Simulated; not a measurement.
Start from PbTe in the rock salt structure (space group Fm-3m, No. 225; a = 6.4420 Å).

Perturbation: the cell is scaled by 1.0508 in all directions; the atoms relax in the strained cell.

Levels (PAW): PBEsol (420 eV, without spin-orbit coupling); r2SCAN (500 eV, spin-orbit coupling left out); HSE06 (420 eV, no spin-orbit coupling).

One geometry, relaxed with PBEsol, under each level:

```tsv
level	band gap	lowest conduction level above the VBM at special points	electron mass	hole mass	pressure
PBEsol	0.90 eV	L 0.90 eV; W 1.76 eV; U 3.39 eV; K 3.39 eV	0.34 mₑ along k, 0.11 mₑ across (at L)	0.60 mₑ along k, 0.12 mₑ across (at L)	-4.75 GPa
r2SCAN	…	…	…	…	…
HSE06	1.40 eV	L 1.40 eV; W 2.27 eV; U 4.00 eV; Γ 4.58 eV	–	–	–
```

Problem. Give the withheld r2SCAN results.

Solution. 
- r2SCAN, band gap: 1.26 eV
- r2SCAN, lowest conduction level above the VBM at special points: L 1.26 eV; W 2.03 eV; U 3.71 eV; K 3.71 eV
- r2SCAN, electron mass: 0.38 mₑ along k, 0.12 mₑ across (at L)
- r2SCAN, hole mass: 0.73 mₑ along k, 0.12 mₑ across (at L)
- r2SCAN, pressure: -3.52 GPa

Single points use the geometry relaxed with PBEsol. Their cutoffs differ, which shifts pressures a little. HSE06 was sampled on its mesh, a few special points and the semilocal edge points, so its gap is an upper bound. Spin-orbit coupling, missing from the scalar runs, can matter with Pb and Te. Effective masses come from finite differences of ±0.01 Å⁻¹. Along k means along the line from Γ to the band edge. No phonon test of stability was made.
